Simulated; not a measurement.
Output of a run (abridged):

```
WARN dft: RAYON_NUM_THREADS=1 ignored (pool sized by the plan → 1); use --threads N
Pseudopotentials: kind: paw
Pseudopotential: Cd, paw, valence charge 20
Pseudopotential: Se, paw, valence charge 16
Crystal: 12 atoms, lattice volume = 1086.954 Å³
Basis set: ecut = 420 eV, 21249 PW (Γ), exchange–correlation on 96×108×288 points (8 copies of the dense FFT grid, shifted against one another)
Bands: 130, of which v1, the nominal top of the filled ones, is band 108 counted from 1 (107 counted from 0)
Symmetry: 2 space group operations
k-points: 9 of 16 (time reversal used)
Initial density: superposition of atomic densities (neutral atoms: chi_scale 0, normalization atom)
Initial wavefunctions: pseudopotential atomic-orbital guess
Eigensolver: davidson
Functional: x = pbe(κ = 0.804, μ = 0.2195149727645171), c = pbe(β = 0.06672455060314922)
SCF iter   1: F=—  HF=-82349.617118 eV  |F-HF|=—  |Δ(HF+E_count)|=         —  Δρ=2.02e-2  dr2=1.19e1  ethr=3.10e-3  p=0.000 e·Å  D=1.24e-9 V/Å  ΔV_dip=-0.00 eV  dr2_dipole=2.06e-8  V_vac-E_F(+/−)=5.63/5.63 eV  ⟨swp⟩=8.0  Hψ=4864  notcnv=0  defer=32
all-band conjugate gradients solve this SCF's bands
efield: sawtooth ramp at fractional position 0.9500 (placed from the atoms, in the widest stretch of the axis that holds none …
preconditioner: auto → Resta (q_TF=auto, 2.084 Å⁻¹)
SCF iter   2: F=—  HF=-82345.990832 eV  |F-HF|=—  |Δ(HF+E_count)|=    3.63e0  S|Δr|=    0.00e0  Δρ=7.97e-3  dr2=6.53e-1  ethr=3.10e-3  p=-0.000 e·Å  D=-2.14e-5 V/Å  ΔV_dip=0.00 eV  dr2_dipole=8.76e-8  V_vac-E_F(+/−)=4.99/4.99 eV  ⟨swp⟩=3.0  Hψ=1910  [...]
SCF iter   3: F=—  HF=-82345.831390 eV  |F-HF|=—  |Δ(HF+E_count)|=   1.59e-1  S|Δr|=    0.00e0  Δρ=3.29e-3  dr2=1.22e-1  ethr=3.02e-4  p=0.000 e·Å  D=2.95e-5 V/Å  ΔV_dip=-0.00 eV  dr2_dipole=1.36e-7  V_vac-E_F(+/−)=4.93/4.93 eV  ⟨swp⟩=2.1  Hψ=2066  [...]
SCF iter   4: F=—  HF=-82345.831570 eV  |F-HF|=—  |Δ(HF+E_count)|=   1.79e-4  S|Δr|=    0.00e0  Δρ=1.07e-3  dr2=1.01e-2  ethr=5.66e-5  p=-0.000 e·Å  D=-5.42e-5 V/Å  ΔV_dip=0.00 eV  dr2_dipole=4.37e-7  V_vac-E_F(+/−)=4.89/4.89 eV  ⟨swp⟩=2.0  Hψ=1435  [...]
SCF iter   5: F=—  HF=-82345.834529 eV  |F-HF|=—  |Δ(HF+E_count)|=   2.96e-3  S|Δr|=    0.00e0  Δρ=1.96e-4  dr2=8.00e-4  ethr=4.69e-6  p=0.001 e·Å  D=9.92e-5 V/Å  ΔV_dip=-0.00 eV  dr2_dipole=1.47e-6  V_vac-E_F(+/−)=4.87/4.87 eV  ⟨swp⟩=2.1  Hψ=1827  [...]
SCF iter   6: F=—  HF=-82345.834539 eV  |F-HF|=—  |Δ(HF+E_count)|=   1.04e-5  S|Δr|=    0.00e0  Δρ=8.33e-5  dr2=9.55e-5  ethr=3.70e-7  p=-0.000 e·Å  D=-7.70e-5 V/Å  ΔV_dip=0.00 eV  dr2_dipole=8.71e-7  V_vac-E_F(+/−)=4.88/4.87 eV  ⟨swp⟩=2.0  Hψ=1778  [...]
SCF iter   7: F=—  HF=-82345.834755 eV  |F-HF|=—  |Δ(HF+E_count)|=   2.16e-4  S|Δr|=    0.00e0  Δρ=3.47e-5  dr2=2.44e-5  ethr=4.42e-8  p=0.001 e·Å  D=1.47e-4 V/Å  ΔV_dip=-0.00 eV  dr2_dipole=3.19e-6  V_vac-E_F(+/−)=4.87/4.87 eV  ⟨swp⟩=2.0  Hψ=1793  [...]
SCF iter   8: F=—  HF=-82345.834758 eV  |F-HF|=—  |Δ(HF+E_count)|=   3.24e-6  S|Δr|=    0.00e0  Δρ=1.01e-5  dr2=4.43e-6  ethr=1.13e-8  p=-0.001 e·Å  D=-9.47e-5 V/Å  ΔV_dip=0.00 eV  dr2_dipole=1.31e-6  V_vac-E_F(+/−)=4.87/4.87 eV  ⟨swp⟩=2.0  Hψ=1454  [...]
SCF iter   9: F=—  HF=-82345.834759 eV  |F-HF|=—  |Δ(HF+E_count)|=   4.74e-7  S|Δr|=    0.00e0  Δρ=5.42e-6  dr2=4.98e-7  ethr=2.05e-9  p=0.000 e·Å  D=1.81e-5 V/Å  ΔV_dip=-0.00 eV  dr2_dipole=4.75e-8  V_vac-E_F(+/−)=4.87/4.87 eV  ⟨swp⟩=2.0  Hψ=1184  [...]
SCF iter  10: F=-82345.834759 eV  HF=-82345.834759 eV  |F-HF|=1.21e-7  |Δ(HF+E_count)|=   3.33e-7  S|Δr|=    0.00e0  Δρ=2.23e-6  dr2=6.00e-8  ethr=4.63e-11  p=-0.000 e·Å  D=-2.50e-6 V/Å  ΔV_dip=0.00 eV  dr2_dipole=5.72e-10  V_vac-E_F(+/−)=4.87/4.87 [...]
SCF 1 converged in 10 iterations: F = -82345.834759 eV  dr2 = 6.00e-8
SCF converged after 10 iterations
Stability not checked (fill_not_monotonic)
Free energy (F): -82345.834759 eV
Harris-Foulkes:  -82345.834759 eV  (|F-HF|=1.21e-7)
Internal energy: -82345.834759 eV  (E = F + TS)
E sigma→0 (E₀):  -82345.834759 eV
Entropy (-TS):   0.000000 eV (0.000 meV/atom)
Fermi energy:    -1.017807 eV
Step filling:    the computed levels leave a gap of 0.7077 eV = 7.1 smearing widths
Dipole field:    D = 0.000011 V/Å  (p = 0.000068 e·Å, saw-weighted, corrected)
Work function:   Φ+ = 4.8702 eV   Φ− = 4.8704 eV
Levels:          The Fermi level and band energies are counted from a zero that moves with the ramp; work functions are not
--- Per-component energies (eV) ---
  E_band       = -7210.432602
  E_kinetic    = 3300.035399
  E_local      = -170107.178004  (includes V_loc(G=0)·N_el)
  E_nonlocal   = -1404.481804
  E_hartree    = 83594.783576
  E_xc         = -1444.700232
  E_vxc        = -1711.052534  (∫ρ·V_xc dr)
  E_paw        = -37378.407972  (= ΣΔE_a)
  E_vpaw       = -4477.319776  (= ΣTr[D̂ρ^β])
  E_aug_tail   = -0.000300  (compensation charges beyond the density's cutoff)
  E_efield     = 0.000000  (sawtooth field / dipole correction)
  E_vefield    = 0.000000  (∫n·V_field dr)
  E_ewald      = 41094.114577
  E_smearing   = 0.000000  (= −TS)
  E_closure    = -0.000000  (closes the sum)
  Σ components = -82345.834759   (vs F -82345.834759, Δ=0.00e0)
--- Forces (eV/Å), atoms counted from 1 ---
  atom   1  Cd    -0.49111168    -0.72815729     0.62670201
  atom   2  Cd    -0.49111168     0.72815729     0.62670201
  atom   3  Cd     0.21914612     0.31435447     0.00018352
  atom   4  Cd     0.21914612    -0.31435447     0.00018352
  atom   5  Cd    -0.49106085    -0.72809584    -0.62685647
  atom   6  Cd    -0.49106085     0.72809584    -0.62685647
  atom   7  Se     0.27558632    -0.01730749    -0.76103196
  atom   8  Se     0.27558632     0.01730749    -0.76103196
  atom   9  Se     0.21192932    -0.35729810     0.00019949
  atom  10  Se     0.21192932     0.35729810     0.00019949
  atom  11  Se     0.27552306    -0.01717698     0.76079107
  atom  12  Se     0.27552306     0.01717698     0.76079107
  max |Σ_I F_I| component: 2.47e-5 eV/Å
--- Band table (eV; the first three rows and the last of 9) ---
  k-point 0: bands = ["-103.1646", "-103.1646", "-103.1645", "-103.1645", "-102.7983", "-102.7983", "-64.2903", "-64.2903", "-64.2902", "-64.2902", "-64.2046", "-64.2046", "-64.2046", "-64.2046", "-64.1804", "-64.1803", "-64.1803", "-64.1803", [...]
  k-point 1: bands = ["-103.1646", "-103.1646", "-103.1645", "-103.1645", "-102.7983", "-102.7983", "-64.2903", "-64.2903", "-64.2902", "-64.2902", "-64.2046", "-64.2046", "-64.2046", "-64.2046", "-64.1804", "-64.1803", "-64.1803", "-64.1803", [...]
  k-point 2: bands = ["-103.1646", "-103.1646", "-103.1645", "-103.1645", "-102.7983", "-102.7983", "-64.2903", "-64.2903", "-64.2902", "-64.2902", "-64.2046", "-64.2046", "-64.2046", "-64.2046", "-64.1804", "-64.1803", "-64.1803", "-64.1803", [...]
  k-point 8: bands = ["-103.1646", "-103.1646", "-103.1645", "-103.1645", "-102.7983", "-102.7983", "-64.2903", "-64.2903", "-64.2902", "-64.2902", "-64.2046", "-64.2046", "-64.2046", "-64.2046", "-64.1803", "-64.1803", "-64.1803", "-64.1803", [...]
```

The structure:

```
CELL_PARAMETERS angstrom
      7.09338     0.00000     0.00000
      0.00000     7.53141     0.00000
      0.00000     0.00000    20.34610
ATOMIC_POSITIONS crystal
  Cd 0.50005 0.41667 0.39320
  Cd 0.00005 0.08333 0.39320
  Cd 0.50005 0.91667 0.50000
  Cd 0.00005 0.58333 0.50000
  Cd 0.50005 0.41667 0.60680
  Cd 0.00005 0.08333 0.60680
  Se 0.12409 0.41667 0.39320
  Se 0.62409 0.08333 0.39320
  Se 0.12409 0.91667 0.50000
  Se 0.62409 0.58333 0.50000
  Se 0.12409 0.41667 0.60680
  Se 0.62409 0.08333 0.60680
```

Reconstruct the input of this run.

Other spellings and defaults could give the same log, and not every line can be read from it. The input that was run (DFT, PBE, plane waves, PAW files):

Input:
```yaml
# CdSe
crystal:
  lattice:
    - [7.093385, 0.000000, 0.000000]
    - [0.000000, 7.531412, 0.000000]
    - [0.000000, 0.000000, 20.346100]
  atoms:
    - { symbol: Cd, position_ang: [3.547047, 3.138091, 8.000005] }
    - { symbol: Cd, position_ang: [0.000355, 0.627615, 8.000005] }
    - { symbol: Cd, position_ang: [3.547047, 6.903797, 10.173009] }
    - { symbol: Cd, position_ang: [0.000355, 4.393321, 10.173009] }
    - { symbol: Cd, position_ang: [3.547047, 3.138091, 12.346095] }
    - { symbol: Cd, position_ang: [0.000355, 0.627615, 12.346095] }
    - { symbol: Se, position_ang: [0.880218, 3.138091, 8.000005] }
    - { symbol: Se, position_ang: [4.426911, 0.627615, 8.000005] }
    - { symbol: Se, position_ang: [0.880218, 6.903797, 10.173009] }
    - { symbol: Se, position_ang: [4.426911, 4.393321, 10.173009] }
    - { symbol: Se, position_ang: [0.880218, 3.138091, 12.346095] }
    - { symbol: Se, position_ang: [4.426911, 0.627615, 12.346095] }
basis:
  ecutwfc: 420.0 eV
kpoints:
  mp_grid:
    grid: [4, 4, 1]
hamiltonian:
  xc: pbe
  pseudopotentials:
    paw: { folder: ./paw }
    kind: paw
efield:
  axis: 3
  dipole_correction: true
scf:
  occupations:
    method: methfessel_paxton
    width: 0.1 eV
output:
  forces: true
  eigenvalues: true
```

The starting cell comes from a database of computed structures (which also holds hypothetical and non-ambient phases and stackings), without a prior relaxation at this level. The slab is cut from that crystal, and its faces are unrelaxed. Its lattice was rescaled in the plane by a random factor within 2.5 % of one. Spin polarisation is off, though cut faces can carry moments; a gap of a slab can lie between surface states. Forces in this geometry exceed 1 eV/Å.

The program is an electronic-structure code.
